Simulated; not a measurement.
Structure of molten Si₂₇N₄₀B₄ (periodic cell): The frame is taken from the liquid, at a set temperature of 3300 K (mean kinetic temperature of the stretch 3328 K), run with the CHGNet potential and a short-range wall. N atoms were pushed apart under 1.9 Å during the dynamics, to hinder bonds among them. The volume is set by the preparation, not predicted. It is a model cell: composition and starting density were chosen by hand, and all elements were melted together. Levels lie close to the Fermi energy in this frame, and no moments were tried. The stretch lasted under a few ps.

```xyz
71
Lattice="9.2159 0.0000 0.0000 0.0000 9.2159 0.0000 0.0000 0.0000 9.2159" Properties=species:S:1:pos:R:3 pbc="T T T"
Si     4.3487     0.4906     4.3744
Si     3.3474     0.9495     1.6547
Si     0.0269     1.3299     2.2860
Si     4.7642     5.2498     6.9385
Si     6.8791     0.2095     2.1655
Si     1.2116     7.0446     7.9638
Si     2.9034     0.7107     6.8685
Si     1.0166     1.8835     0.0761
Si     5.6842     4.1456     8.6450
Si     0.3168     7.5223     0.7848
Si     8.0655     2.9505     0.4863
Si     6.4945     7.6462     6.4134
Si     5.8878     1.8553     7.4421
Si     2.3735     8.0311     4.9215
Si     3.3556     3.4815     4.8984
Si     8.3440     0.1404     8.0107
Si     7.3253     3.9242     3.0909
Si     4.0307     3.4622     2.0757
Si     0.2054     2.4464     5.7129
Si     8.0910     4.6467     5.6996
Si     1.9185     5.3751     3.1207
Si     5.4401     8.2029     9.0047
Si     1.2678     5.2174     6.2887
Si     8.7663     6.9680     3.8521
Si     3.7585     5.9660     0.3792
Si     6.8180     6.1445     1.5493
Si     4.9742     5.9607     3.6706
N      4.8145     4.2662     3.5540
N      1.6706     1.3816     1.4846
N      6.5028     0.0047     7.5200
N      5.7776     3.5528     7.1027
N      7.9122     2.5341     2.2622
N      8.9579     0.6746     6.2682
N      3.0044     4.8329     5.8865
N      3.6043     8.9208     5.6227
N      5.3217     7.2192     2.4731
N      4.0776     1.3500     8.4280
N      0.8787     0.4402     8.3426
N      0.7644     8.3753     4.2122
N      8.2714     8.0934     2.2273
N      2.1626     2.1998     7.8452
N      4.4308     4.2974     0.6109
N      3.4435     7.6851     1.2577
N      7.8835     5.6423     3.0145
N      3.9962     1.9793     5.9035
N      3.5297     9.0659     3.0961
N      3.1651     6.7048     3.7208
N      9.1363     1.4265     4.2126
N      7.1891     3.7124     4.9744
N      5.4858     6.5057     5.5243
N      1.3974     5.7320     1.4332
N      6.2916     0.3693     3.8035
N      7.6003     7.7995     5.2071
N      4.6279     1.9630     2.0349
N      8.5946     7.5172     8.3668
N      2.4455     3.5768     3.1541
N      4.0998     9.1699     8.6044
N      0.5733     5.2609     4.5446
N      1.7580     7.3557     6.4241
N      1.6045     8.3786     9.0653
N      6.9004     4.5307     0.5514
N      0.5913     3.4748     0.3397
N      7.5597     1.9565     7.9226
N      6.6032     8.7639     0.5196
N      1.3910     5.5198     8.3244
N      0.0772     4.0790     6.6364
N      5.2853     6.5356     8.4196
B      6.9656     8.9910     5.1421
B      1.1444     4.8922     0.4365
B      9.0415     0.1011     4.8927
B      3.7541     7.4180     2.6453
```

All values below come from PBE, scalar-relativistic without spin-orbit coupling (plane waves to 420 eV, PAW). Sampling: the zone centre alone; Fermi-Dirac width 0.1 eV; no spin polarisation. One k-point is coarse where levels lie close to the Fermi energy, as here: forces can move by some tenths of an eV/Å on a denser mesh.

**Question.** What static pressure (without the ions' kinetic part) does the frame have on this sampling and cutoff?

**Answer.** -1.17 GPa

**Question.** Give the DFT forces beside those of the CHGNet potential, and the mean absolute difference of the components.

**Answer.** 
```json
[
 {"atom": "Si1", "Fx": "4.27", "Fy": "3.93", "Fz": "-0.12", "Fx CHGNet": "3.46", "Fy CHGNet": "3.08", "Fz CHGNet": "-0.26"},
 {"atom": "Si2", "Fx": "-0.45", "Fy": "-2.63", "Fz": "1.83", "Fx CHGNet": "0.08", "Fy CHGNet": "-1.85", "Fz CHGNet": "1.33"},
 {"atom": "Si3", "Fx": "0.64", "Fy": "0.16", "Fz": "3.03", "Fx CHGNet": "0.54", "Fy CHGNet": "-0.04", "Fz CHGNet": "3.41"},
 {"atom": "Si4", "Fx": "-1.45", "Fy": "2.16", "Fz": "-4.39", "Fx CHGNet": "-0.49", "Fy CHGNet": "1.62", "Fz CHGNet": "-3.12"},
 {"atom": "Si5", "Fx": "0.85", "Fy": "-2.49", "Fz": "-0.69", "Fx CHGNet": "0.40", "Fy CHGNet": "-2.75", "Fz CHGNet": "-1.63"},
 {"atom": "Si6", "Fx": "-1.24", "Fy": "5.94", "Fz": "-3.68", "Fx CHGNet": "-1.89", "Fy CHGNet": "5.11", "Fz CHGNet": "-1.78"},
 {"atom": "Si7", "Fx": "1.27", "Fy": "4.47", "Fz": "2.03", "Fx CHGNet": "0.43", "Fy CHGNet": "3.48", "Fz CHGNet": "1.49"},
 {"atom": "Si8", "Fx": "2.57", "Fy": "0.80", "Fz": "-3.79", "Fx CHGNet": "3.00", "Fy CHGNet": "1.33", "Fz CHGNet": "-3.58"},
 {"atom": "Si9", "Fx": "0.39", "Fy": "0.85", "Fz": "3.94", "Fx CHGNet": "0.18", "Fy CHGNet": "0.70", "Fz CHGNet": "2.02"},
 {"atom": "Si10", "Fx": "-2.98", "Fy": "1.16", "Fz": "2.02", "Fx CHGNet": "-2.15", "Fy CHGNet": "0.19", "Fz CHGNet": "0.82"},
 {"atom": "Si11", "Fx": "0.13", "Fy": "1.41", "Fz": "-1.08", "Fx CHGNet": "-0.68", "Fy CHGNet": "1.70", "Fz CHGNet": "-1.59"},
 {"atom": "Si12", "Fx": "-2.42", "Fy": "-2.06", "Fz": "2.73", "Fx CHGNet": "-1.91", "Fy CHGNet": "-0.58", "Fz CHGNet": "1.67"},
 {"atom": "Si13", "Fx": "-1.35", "Fy": "-1.76", "Fz": "0.15", "Fx CHGNet": "-1.49", "Fy CHGNet": "-1.82", "Fz CHGNet": "0.21"},
 {"atom": "Si14", "Fx": "-2.67", "Fy": "-3.02", "Fz": "-0.56", "Fx CHGNet": "-2.08", "Fy CHGNet": "-2.25", "Fz CHGNet": "-0.03"},
 {"atom": "Si15", "Fx": "1.00", "Fy": "-1.02", "Fz": "-0.56", "Fx CHGNet": "1.45", "Fy CHGNet": "-0.85", "Fz CHGNet": "-0.76"},
 {"atom": "Si16", "Fx": "-0.57", "Fy": "0.57", "Fz": "-2.52", "Fx CHGNet": "-1.33", "Fy CHGNet": "0.64", "Fz CHGNet": "-2.39"},
 {"atom": "Si17", "Fx": "-0.68", "Fy": "0.99", "Fz": "5.09", "Fx CHGNet": "-0.55", "Fy CHGNet": "0.66", "Fz CHGNet": "4.19"},
 {"atom": "Si18", "Fx": "-0.35", "Fy": "2.18", "Fz": "2.89", "Fx CHGNet": "-0.19", "Fy CHGNet": "1.65", "Fz CHGNet": "2.32"},
 {"atom": "Si19", "Fx": "-0.90", "Fy": "-3.22", "Fz": "0.20", "Fx CHGNet": "-1.44", "Fy CHGNet": "-1.85", "Fz CHGNet": "0.04"},
 {"atom": "Si20", "Fx": "2.58", "Fy": "5.94", "Fz": "1.38", "Fx CHGNet": "3.02", "Fy CHGNet": "4.62", "Fz CHGNet": "1.55"},
 {"atom": "Si21", "Fx": "-1.02", "Fy": "-2.05", "Fz": "1.59", "Fx CHGNet": "-0.88", "Fy CHGNet": "-1.49", "Fz CHGNet": "0.95"},
 {"atom": "Si22", "Fx": "-6.27", "Fy": "-2.47", "Fz": "-4.75", "Fx CHGNet": "-5.17", "Fy CHGNet": "-2.87", "Fz CHGNet": "-4.69"},
 {"atom": "Si23", "Fx": "4.54", "Fy": "1.98", "Fz": "-0.71", "Fx CHGNet": "3.33", "Fy CHGNet": "2.03", "Fz CHGNet": "0.12"},
 {"atom": "Si24", "Fx": "-0.07", "Fy": "1.02", "Fz": "0.24", "Fx CHGNet": "0.02", "Fy CHGNet": "0.78", "Fz CHGNet": "0.08"},
 {"atom": "Si25", "Fx": "0.67", "Fy": "2.39", "Fz": "-0.66", "Fx CHGNet": "0.46", "Fy CHGNet": "2.64", "Fz CHGNet": "-0.06"},
 {"atom": "Si26", "Fx": "1.21", "Fy": "0.98", "Fz": "0.64", "Fx CHGNet": "-0.02", "Fy CHGNet": "0.71", "Fz CHGNet": "1.23"},
 {"atom": "Si27", "Fx": "0.41", "Fy": "1.49", "Fz": "4.01", "Fx CHGNet": "0.10", "Fy CHGNet": "1.29", "Fz CHGNet": "3.00"},
 {"atom": "N28", "Fx": "0.91", "Fy": "-0.24", "Fz": "-0.81", "Fx CHGNet": "0.20", "Fy CHGNet": "-0.04", "Fz CHGNet": "-0.39"},
 {"atom": "N29", "Fx": "1.97", "Fy": "-1.44", "Fz": "3.24", "Fx CHGNet": "-0.27", "Fy CHGNet": "-1.05", "Fz CHGNet": "2.77"},
 {"atom": "N30", "Fx": "-1.43", "Fy": "-3.26", "Fz": "-3.18", "Fx CHGNet": "-1.38", "Fy CHGNet": "-3.21", "Fz CHGNet": "-2.72"},
 {"atom": "N31", "Fx": "-0.77", "Fy": "2.38", "Fz": "-0.81", "Fx CHGNet": "-1.12", "Fy CHGNet": "2.48", "Fz CHGNet": "0.51"},
 {"atom": "N32", "Fx": "-1.08", "Fy": "1.14", "Fz": "-2.40", "Fx CHGNet": "0.39", "Fy CHGNet": "0.28", "Fz CHGNet": "-2.18"},
 {"atom": "N33", "Fx": "-1.20", "Fy": "-0.04", "Fz": "0.72", "Fx CHGNet": "-0.53", "Fy CHGNet": "-0.07", "Fz CHGNet": "1.06"},
 {"atom": "N34", "Fx": "0.60", "Fy": "-0.45", "Fz": "1.42", "Fx CHGNet": "0.96", "Fy CHGNet": "-0.59", "Fz CHGNet": "1.50"},
 {"atom": "N35", "Fx": "-0.99", "Fy": "-2.53", "Fz": "1.87", "Fx CHGNet": "-0.30", "Fy CHGNet": "-1.46", "Fz CHGNet": "1.47"},
 {"atom": "N36", "Fx": "1.89", "Fy": "-4.18", "Fz": "2.04", "Fx CHGNet": "2.04", "Fy CHGNet": "-4.08", "Fz CHGNet": "0.66"},
 {"atom": "N37", "Fx": "3.33", "Fy": "-1.17", "Fz": "-0.38", "Fx CHGNet": "1.87", "Fy CHGNet": "-3.27", "Fz CHGNet": "-0.13"},
 {"atom": "N38", "Fx": "-0.97", "Fy": "-3.87", "Fz": "1.83", "Fx CHGNet": "0.37", "Fy CHGNet": "-3.34", "Fz CHGNet": "1.73"},
 {"atom": "N39", "Fx": "0.02", "Fy": "-2.20", "Fz": "0.05", "Fx CHGNet": "0.05", "Fy CHGNet": "-1.99", "Fz CHGNet": "0.26"},
 {"atom": "N40", "Fx": "1.95", "Fy": "-1.52", "Fz": "0.01", "Fx CHGNet": "1.60", "Fy CHGNet": "-0.74", "Fz CHGNet": "0.19"},
 {"atom": "N41", "Fx": "0.33", "Fy": "-0.90", "Fz": "-1.87", "Fx CHGNet": "-0.06", "Fy CHGNet": "-1.51", "Fz CHGNet": "-0.78"},
 {"atom": "N42", "Fx": "-3.47", "Fy": "1.85", "Fz": "0.40", "Fx CHGNet": "-2.61", "Fy CHGNet": "1.49", "Fz CHGNet": "-0.01"},
 {"atom": "N43", "Fx": "0.09", "Fy": "-3.77", "Fz": "-3.53", "Fx CHGNet": "0.65", "Fy CHGNet": "-3.93", "Fz CHGNet": "-2.93"},
 {"atom": "N44", "Fx": "-2.65", "Fy": "-0.73", "Fz": "-2.63", "Fx CHGNet": "-1.85", "Fy CHGNet": "-0.36", "Fz CHGNet": "-2.23"},
 {"atom": "N45", "Fx": "-0.01", "Fy": "1.23", "Fz": "-4.36", "Fx CHGNet": "-0.31", "Fy CHGNet": "0.48", "Fz CHGNet": "-3.66"},
 {"atom": "N46", "Fx": "-1.32", "Fy": "-0.45", "Fz": "-1.47", "Fx CHGNet": "-1.38", "Fy CHGNet": "0.06", "Fz CHGNet": "-1.17"},
 {"atom": "N47", "Fx": "-2.23", "Fy": "-3.07", "Fz": "1.37", "Fx CHGNet": "-1.66", "Fy CHGNet": "-2.39", "Fz CHGNet": "0.92"},
 {"atom": "N48", "Fx": "0.73", "Fy": "0.21", "Fz": "-3.13", "Fx CHGNet": "0.85", "Fy CHGNet": "1.10", "Fz CHGNet": "-2.38"},
 {"atom": "N49", "Fx": "-3.53", "Fy": "-5.54", "Fz": "-7.12", "Fx CHGNet": "-2.80", "Fy CHGNet": "-4.59", "Fz CHGNet": "-6.75"},
 {"atom": "N50", "Fx": "-1.56", "Fy": "-3.01", "Fz": "1.54", "Fx CHGNet": "-1.61", "Fy CHGNet": "-2.04", "Fz CHGNet": "1.03"},
 {"atom": "N51", "Fx": "-0.09", "Fy": "3.47", "Fz": "5.38", "Fx CHGNet": "0.05", "Fy CHGNet": "2.70", "Fz CHGNet": "4.84"},
 {"atom": "N52", "Fx": "-1.02", "Fy": "-0.47", "Fz": "3.78", "Fx CHGNet": "-0.77", "Fy CHGNet": "-0.52", "Fz CHGNet": "3.61"},
 {"atom": "N53", "Fx": "4.60", "Fy": "-1.85", "Fz": "-2.75", "Fx CHGNet": "3.83", "Fy CHGNet": "-1.86", "Fz CHGNet": "-2.47"},
 {"atom": "N54", "Fx": "0.18", "Fy": "-1.94", "Fz": "-0.86", "Fx CHGNet": "0.13", "Fy CHGNet": "-1.69", "Fz CHGNet": "-0.55"},
 {"atom": "N55", "Fx": "0.82", "Fy": "-0.53", "Fz": "0.19", "Fx CHGNet": "1.46", "Fy CHGNet": "0.36", "Fz CHGNet": "0.70"},
 {"atom": "N56", "Fx": "0.97", "Fy": "2.27", "Fz": "0.08", "Fx CHGNet": "0.81", "Fy CHGNet": "1.96", "Fz CHGNet": "0.58"},
 {"atom": "N57", "Fx": "-2.59", "Fy": "2.83", "Fz": "-0.56", "Fx CHGNet": "-1.92", "Fy CHGNet": "4.10", "Fz CHGNet": "-0.82"},
 {"atom": "N58", "Fx": "0.76", "Fy": "2.80", "Fz": "-0.84", "Fx CHGNet": "0.44", "Fy CHGNet": "3.07", "Fz CHGNet": "-0.66"},
 {"atom": "N59", "Fx": "-0.25", "Fy": "-2.47", "Fz": "-0.10", "Fx CHGNet": "-0.42", "Fy CHGNet": "-2.58", "Fz CHGNet": "-0.86"},
 {"atom": "N60", "Fx": "-0.94", "Fy": "1.29", "Fz": "1.33", "Fx CHGNet": "-0.97", "Fy CHGNet": "2.26", "Fz CHGNet": "-0.06"},
 {"atom": "N61", "Fx": "2.50", "Fy": "-0.85", "Fz": "0.85", "Fx CHGNet": "2.46", "Fy CHGNet": "-0.22", "Fz CHGNet": "0.89"},
 {"atom": "N62", "Fx": "-2.34", "Fy": "2.36", "Fz": "0.81", "Fx CHGNet": "-2.26", "Fy CHGNet": "1.57", "Fz CHGNet": "0.81"},
 {"atom": "N63", "Fx": "1.82", "Fy": "1.21", "Fz": "4.51", "Fx CHGNet": "2.11", "Fy CHGNet": "1.54", "Fz CHGNet": "4.12"},
 {"atom": "N64", "Fx": "6.34", "Fy": "4.92", "Fz": "7.65", "Fx CHGNet": "5.98", "Fy CHGNet": "4.53", "Fz CHGNet": "7.86"},
 {"atom": "N65", "Fx": "1.62", "Fy": "-3.49", "Fz": "0.62", "Fx CHGNet": "1.03", "Fy CHGNet": "-3.81", "Fz CHGNet": "0.10"},
 {"atom": "N66", "Fx": "0.61", "Fy": "-3.56", "Fz": "1.54", "Fx CHGNet": "0.67", "Fy CHGNet": "-3.04", "Fz CHGNet": "0.79"},
 {"atom": "N67", "Fx": "-2.28", "Fy": "-0.81", "Fz": "0.26", "Fx CHGNet": "-2.06", "Fy CHGNet": "-1.31", "Fz CHGNet": "0.38"},
 {"atom": "B68", "Fx": "-1.71", "Fy": "4.48", "Fz": "-6.01", "Fx CHGNet": "-1.65", "Fy CHGNet": "3.00", "Fz CHGNet": "-4.48"},
 {"atom": "B69", "Fx": "-1.86", "Fy": "-4.28", "Fz": "-5.51", "Fx CHGNet": "-1.10", "Fy CHGNet": "-3.31", "Fz CHGNet": "-4.98"},
 {"atom": "B70", "Fx": "2.80", "Fy": "2.99", "Fz": "1.02", "Fx CHGNet": "2.14", "Fy CHGNet": "2.09", "Fz CHGNet": "0.56"},
 {"atom": "B71", "Fx": "1.38", "Fy": "5.48", "Fz": "-2.46", "Fx CHGNet": "0.77", "Fy CHGNet": "4.09", "Fz CHGNet": "-1.67"}
]
```
(forces in eV/Å)
Mean absolute difference 0.541 eV/Å against an r.m.s. DFT component of 2.53 eV/Å.
